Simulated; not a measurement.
Input:

```
HfC
1.0
    0.00000     2.21893     2.21893
    2.21893     0.00000     2.21893
    2.21893     2.21893     0.00000
C Hf
1 1
Cartesian
  0.00000   0.00000   0.00000
  2.21893   2.21893   2.21893
```

No spin polarisation.

The values are results of PBE, scalar-relativistic without spin-orbit coupling, not measurements. Γ-centred 21×21×21 mesh, Fermi–Dirac width 0.1 eV.

**Question.** What is the computed band gap?

**Answer.** Zero.

**Question.** What space group does the calculation give?

**Answer.** Fm-3m (No. 225).

**Question.** Estimate the pressure.

**Answer.** 43.5 GPa.

Relaxations can't break the symmetry they start with, and stability was not tested. The cell may lie outside the range where this phase exists.
